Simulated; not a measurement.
Cell and atoms of amorphous silicon (Si48): The frame is taken from the quench, at a set temperature of 300 K (mean kinetic temperature of the stretch 316 K), run with the CHGNet potential and a short-range wall. The volume is set by the preparation, not predicted. It is a model cell: composition and starting density were chosen by hand, and all elements were melted together. Levels lie close to the Fermi energy in this frame, and no moments were tried. The stretch lasted under a few ps.

```yaml
crystal:
  lattice:
    - [10.13386, 0.00000, 0.00000]
    - [0.00000, 10.13386, 0.00000]
    - [0.00000, 0.00000, 10.13386]
  atoms:
    - { symbol: Si, position: [0.13209, 0.52679, 0.36182] }
    - { symbol: Si, position: [0.58947, 0.16616, 0.16322] }
    - { symbol: Si, position: [0.89390, 0.63528, 0.78551] }
    - { symbol: Si, position: [0.75924, 0.02670, 0.77926] }
    - { symbol: Si, position: [0.72882, 0.78681, 0.78429] }
    - { symbol: Si, position: [0.37035, 0.13909, 0.86096] }
    - { symbol: Si, position: [0.11744, 0.95745, 0.13946] }
    - { symbol: Si, position: [0.59339, 0.58342, 0.28709] }
    - { symbol: Si, position: [0.15241, 0.06156, 0.92872] }
    - { symbol: Si, position: [0.55095, 0.04763, 0.95369] }
    - { symbol: Si, position: [0.53805, 0.85950, 0.08314] }
    - { symbol: Si, position: [0.49924, 0.98425, 0.28358] }
    - { symbol: Si, position: [0.19428, 0.16468, 0.22323] }
    - { symbol: Si, position: [0.08836, 0.37198, 0.55849] }
    - { symbol: Si, position: [0.33538, 0.90455, 0.87621] }
    - { symbol: Si, position: [0.86649, 0.60821, 0.01462] }
    - { symbol: Si, position: [0.89821, 0.89622, 0.19850] }
    - { symbol: Si, position: [0.81381, 0.10760, 0.23046] }
    - { symbol: Si, position: [0.74700, 0.48957, 0.67173] }
    - { symbol: Si, position: [0.60107, 0.66256, 0.60868] }
    - { symbol: Si, position: [0.33379, 0.34765, 0.99139] }
    - { symbol: Si, position: [0.28287, 0.76960, 0.69353] }
    - { symbol: Si, position: [0.05266, 0.13839, 0.55551] }
    - { symbol: Si, position: [0.33292, 0.67792, 0.31434] }
    - { symbol: Si, position: [0.77004, 0.80907, 0.04292] }
    - { symbol: Si, position: [0.05427, 0.79157, 0.70695] }
    - { symbol: Si, position: [0.85641, 0.75218, 0.38673] }
    - { symbol: Si, position: [0.32518, 0.40249, 0.56661] }
    - { symbol: Si, position: [0.61846, 0.33742, 0.80560] }
    - { symbol: Si, position: [0.46915, 0.15946, 0.42574] }
    - { symbol: Si, position: [0.40127, 0.58332, 0.70956] }
    - { symbol: Si, position: [0.81170, 0.52838, 0.31800] }
    - { symbol: Si, position: [0.40217, 0.28708, 0.20176] }
    - { symbol: Si, position: [0.99867, 0.02749, 0.75084] }
    - { symbol: Si, position: [0.29964, 0.85472, 0.47728] }
    - { symbol: Si, position: [0.98263, 0.47720, 0.17068] }
    - { symbol: Si, position: [0.24454, 0.07736, 0.42825] }
    - { symbol: Si, position: [0.30279, 0.80831, 0.11564] }
    - { symbol: Si, position: [0.05918, 0.73053, 0.48242] }
    - { symbol: Si, position: [0.83436, 0.16562, 0.45119] }
    - { symbol: Si, position: [0.64173, 0.08501, 0.58356] }
    - { symbol: Si, position: [0.85846, 0.39642, 0.49799] }
    - { symbol: Si, position: [0.64110, 0.59694, 0.05624] }
    - { symbol: Si, position: [0.99768, 0.24319, 0.12064] }
    - { symbol: Si, position: [0.48299, 0.49848, 0.91391] }
    - { symbol: Si, position: [0.45668, 0.23287, 0.66120] }
    - { symbol: Si, position: [0.40872, 0.45841, 0.36156] }
    - { symbol: Si, position: [0.53483, 0.78232, 0.40353] }
```

Computed with PBE, scalar-relativistic without spin-orbit coupling (plane waves to 420 eV, PAW). Sampling: one k-point at (1/4, 1/4, 1/4); Fermi-Dirac width 0.05 eV; no spin polarisation. One k-point is coarse where levels lie close to the Fermi energy, as here: forces can move by some tenths of an eV/Å on a denser mesh.

### Question
What static pressure (without the ions' kinetic part) does the frame have on this sampling and cutoff?

### Answer
-0.27 GPa

### Question
Predict the force on each atom.

### Answer

| atom | Fx | Fy | Fz |
|---|---|---|---|
| Si1 | -0.56 | 0.07 | -0.06 |
| Si2 | 1.36 | -0.92 | -0.59 |
| Si3 | 0.56 | -0.50 | 0.15 |
| Si4 | -1.35 | -0.66 | 0.60 |
| Si5 | -0.76 | 0.86 | -0.03 |
| Si6 | -1.29 | 1.88 | -0.34 |
| Si7 | 0.80 | -0.05 | -0.61 |
| Si8 | -0.22 | 0.02 | 0.09 |
| Si9 | -0.60 | 0.08 | 0.15 |
| Si10 | 2.07 | 0.23 | -0.31 |
| Si11 | -0.22 | -1.06 | 0.03 |
| Si12 | -0.39 | -1.31 | 0.00 |
| Si13 | -0.09 | -0.09 | -0.01 |
| Si14 | 0.12 | 0.19 | -0.57 |
| Si15 | 0.02 | -0.91 | 0.53 |
| Si16 | 0.98 | -1.01 | -0.28 |
| Si17 | 0.31 | 0.06 | 1.37 |
| Si18 | 0.25 | 1.28 | -0.45 |
| Si19 | 0.05 | -0.11 | 0.29 |
| Si20 | -0.29 | 0.79 | 0.56 |
| Si21 | -0.51 | -0.10 | -0.22 |
| Si22 | -0.39 | 1.08 | 0.07 |
| Si23 | -0.11 | -0.01 | -0.52 |
| Si24 | -0.94 | 0.06 | -0.20 |
| Si25 | -0.93 | 0.22 | -1.57 |
| Si26 | -0.52 | -0.17 | 0.30 |
| Si27 | -0.85 | 0.45 | -0.79 |
| Si28 | 0.00 | 0.74 | 1.25 |
| Si29 | 0.44 | 0.16 | -0.13 |
| Si30 | 0.09 | 0.30 | 0.59 |
| Si31 | 0.82 | -1.03 | -0.22 |
| Si32 | 0.92 | 0.22 | 0.15 |
| Si33 | -1.10 | 0.47 | 0.19 |
| Si34 | 0.32 | -0.61 | 0.26 |
| Si35 | -0.85 | -0.60 | -0.40 |
| Si36 | 0.11 | -0.13 | 0.18 |
| Si37 | 0.01 | -0.53 | 0.82 |
| Si38 | 0.62 | 0.14 | 0.25 |
| Si39 | 1.19 | 0.01 | -0.26 |
| Si40 | 0.05 | 0.32 | 0.78 |
| Si41 | 0.20 | 0.06 | -0.82 |
| Si42 | 0.25 | -0.29 | -0.05 |
| Si43 | -1.19 | 0.00 | -0.05 |
| Si44 | -0.04 | 0.03 | 0.22 |
| Si45 | 0.08 | 0.33 | -0.56 |
| Si46 | 0.43 | 0.18 | 0.53 |
| Si47 | 0.26 | -0.04 | -0.87 |
| Si48 | 0.90 | -0.08 | 0.55 |
(forces in eV/Å)
